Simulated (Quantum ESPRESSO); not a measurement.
How far to go with the k-point mesh: a (001) slab of Be (cut from a parent of space group no. 194; 6 atoms in the cell)

```
Be
1.0
    2.27855     0.00000     0.00000
   -1.13928     1.97328     0.00000
    0.00000     0.00000    22.90520
Be
6
Direct
  0.66667   0.33333   0.30561
  0.33333   0.66667   0.38336
  0.66667   0.33333   0.46112
  0.33333   0.66667   0.53888
  0.66667   0.33333   0.61664
  0.33333   0.66667   0.69439
```

Level of theory: PBE, PSlibrary ultrasoft (PBE) pseudopotentials (plane waves; Quantum ESPRESSO).

Base settings: ecutwfc = 40 Ry; ecutrho = 240 Ry; occupations = smearing; smearing = fd; degauss = 0.0073499 Ry; mixing_mode = local-TF; potentials = {Be: Be.pbe-n-rrkjus_psl.1.0.0.UPF}; K_POINTS = automatic 8 8 1 0 0 0; conv_thr = 1e-08 Ry; mixing_beta = 0.3.

Only quantities that move along the ladder and can be compared are tabulated.

The count of work is k-points × plane waves × bands × iterations; it is no time. Core times come from one kind of shared machine, to one figure; runs under 30 s give none.

The starting cell has typed, rounded lattice constants, without a prior relaxation at this level. The slab is cut from that crystal, and its faces are unrelaxed. Its lattice was rescaled by up to half a per cent. Without a gap this mesh is coarse (it stands for a supercell whose shortest in-plane vector is 18 Å).

| K_POINTS | free energy less the last step's (meV/atom) | largest difference of a force vector from the last step's (eV/Å) | count of work / last | core time / last (rough) |
|---|---|---|---|---|
| automatic 3 3 1 0 0 0 | 366.36 | 0.486 | 0.044 | – |
| automatic 4 4 1 0 0 0 | -29.79 | 0.388 | 0.021 | – |
| automatic 5 5 1 0 0 0 | -45.44 | 0.246 | 0.030 | – |
| automatic 6 6 1 0 0 0 | 36.82 | 0.229 | 0.033 | – |
| automatic 8 8 1 0 0 0 | -9.65 | 0.119 | 0.054 | – |
| automatic 9 9 1 0 0 0 | 5.52 | 0.079 | 0.10 | 0.3 |
| automatic 10 10 1 0 0 0 | 8.45 | 0.079 | 0.088 | – |
| automatic 12 12 1 0 0 0 | 0.94 | 0.037 | 0.096 | 0.2 |
| automatic 14 14 1 0 0 0 | -1.65 | 0.028 | 0.14 | 0.2 |
| automatic 16 16 1 0 0 0 | 2.03 | 0.014 | 0.19 | 0.4 |
| automatic 19 19 1 0 0 0 | 1.06 | 0.008 | 0.25 | 0.4 |
| automatic 22 22 1 0 0 0 | 0.52 | 0.005 | 0.33 | 0.5 |
| automatic 26 26 1 0 0 0 | 0.06 | 0.007 | 0.52 | 0.6 |
| automatic 31 31 1 0 0 0 | 0.05 | 0.001 | 0.55 | 0.9 |
| automatic 36 36 1 0 0 0 | -0.03 | 0.001 | 0.87 | 1 |
| automatic 43 43 1 0 0 0 | 0.00 | 0.000 | 1.0 | 1 |

Coarsest K_POINTS that holds the forces within 0.01 eV/Å of the last step, with all finer ones: automatic 19 19 1 0 0 0, at 0.25 of the last step's count of work and about 0.4 of the last step's time; the step before is off by 0.014 eV/Å.

Coarsest K_POINTS that holds the free energy within 5 meV/atom of the last step, with all finer ones: automatic 12 12 1 0 0 0, at 0.096 of the last step's count of work and about 0.2 of the last step's time; the step before is off by 8.4 meV/atom.
